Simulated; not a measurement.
AgGaS₂ (I-42d, No. 122, 8 atoms in the cell; start mp-556916), treated with dielectric-dependent PBEsol hybrid (PAW).

Excerpt of the program's output:

```
WARN output.stress: scf.exx.energy_threshold = 1e-6 eV is looser than the 8e-8 eV advised for a stress under a hybrid functional (1e-8 eV for each atom of the …
Crystal: 8 atoms, lattice volume = 167.695 Å³
Basis set: ecut = 460 eV, 3747 PW (Γ), exchange–correlation on 80×80×96 points (8 copies of the dense FFT grid, shifted against one another)
Bands: 53, of which v1, the nominal top of the filled ones, is band 44 counted from 1 (43 counted from 0)
Symmetry: 2 space group operations
Space group: Cc (ITA 9), of the structure as read, at distance tolerance 5.5e-5 Å
k-points: 24 of 64 (time reversal used)
Initial density: superposition of atomic densities (chi_scale 0.1, normalization cell, long waves kept (reshape's long-wave potential 0.00 eV rms))
SCF iter   1: F=—  HF=-26074.786855 eV  |F-HF|=—  |Δ(HF+E_count)|=         —  Δρ=3.67e-2  dr2=1.17e0
SCF iter   2: F=—  HF=-26074.782432 eV  |F-HF|=—  |Δ(HF+E_count)|=   4.42e-3  Δρ=1.68e-2  dr2=2.17e-1
  ...
Crystal: 8 atoms, lattice volume = 167.695 Å³
Initial density: handed on by an earlier stage of this run
Functional: x = 0.8684029754756204 pbesol(κ = 0.804, μ = 0.12345679012345678) + 0.13159702452437963 exact, c = pbesol(β = 0.046)
Crystal: 8 atoms, lattice volume = 167.695 Å³
SCF iter   4: F=—  HF=-26122.575711 eV  |F-HF|=—  |Δ(HF+E_count)|=   5.35e-9  Δρ=8.25e-7  dr2=1.84e-9
SCF iter   5: F=-26122.575711 eV  HF=-26122.575711 eV  |F-HF|=1.53e-10  |Δ(HF+E_count)|=  3.97e-10  Δρ=2.54e-7  dr2=4.25e-10
SCF 3 converged in 5 iterations: F = -26122.575711 eV  dr2 = 4.25e-10
Free energy (F): -26122.575711 eV
Internal energy: -26122.575711 eV  (E = F + TS)
E sigma→0 (E₀):  -26122.575711 eV
Fermi energy:    7.936530 eV
--- Forces (eV/Å), atoms counted from 1 ---
  atom   1  Ga     0.00031599     0.00018320     0.00030010
  atom   2  Ga     0.00031599    -0.00018320     0.00030010
  atom   3  Ag    -0.00014304    -0.00004553     0.00015839
  atom   4  Ag    -0.00014304     0.00004553     0.00015839
  atom   5  S      0.12735798     0.12663490    -0.00127667
  atom   6  S      0.12735798    -0.12663490    -0.00127667
  atom   7  S     -0.12751973     0.12709104     0.00081552
  atom   8  S     -0.12751973    -0.12709104     0.00081552
--- Stress (GPa, compression-positive) ---
       -0.230222       0.000000      -0.001149
        0.000000      -0.228692      -0.000000
       -0.001149      -0.000000      -0.355381
  P = ⅓ Tr σ = -0.2714 GPa (-2.714 kbar)
```

Problem. Write an input file that could have produced this run (the log leaves some choices open).

Solution. Several could match; the one computed here: 
Input:
```yaml
crystal:
  lattice:
    - [3.9962629661, -3.996471224, -0.0318532882]
    - [3.9962629661, 3.996471224, -0.0318532882]
    - [-3.9543567225, 0.0, 5.2815055326]
  atoms:
    - { symbol: Ga, position: [0.6195161305, 0.3694907778, 0.0062633503] }
    - { symbol: Ga, position: [0.3694907778, 0.6195161305, 0.5062633503] }
    - { symbol: Ag, position: [0.1195048593, 0.8694884856, 0.0062213479] }
    - { symbol: Ag, position: [0.8694884856, 0.1195048593, 0.5062213479] }
    - { symbol: S, position: [0.4944834617, 0.2762393206, 0.2562613699] }
    - { symbol: S, position: [0.2762393206, 0.4944834617, 0.7562613699] }
    - { symbol: S, position: [0.7127886606, 0.994508304, 0.7562539318] }
    - { symbol: S, position: [0.994508304, 0.7127886606, 0.2562539318] }
  host: atoms
basis:
  ecutwfc: 460
  ecutrho_ratio: 4
  xc_grid: 2
kpoints:
  mp_grid: { grid: [4, 4, 4] }
hamiltonian:
  xc:
    exchange: pbesol
    correlation: pbesol
    exx: { coeff: inverse_dielectric }
  dispersion: none
  pseudopotentials: { paw: { folder: ./paw }, kind: paw }
scf:
  occupations: { method: fermi_dirac, width: 0.01 }
  convergence: { dr2_threshold: 0.0000000008 }
output:
  forces: true
  stress: true
  eigenvalues: true
```

The PAW data were made under PBE.

Note: cell and atoms aren't relaxed at this level (largest force component 0.13 eV/Å, pressure -0.3 GPa).

A start named mp-… is a Materials Project structure, which need not be a measured phase.
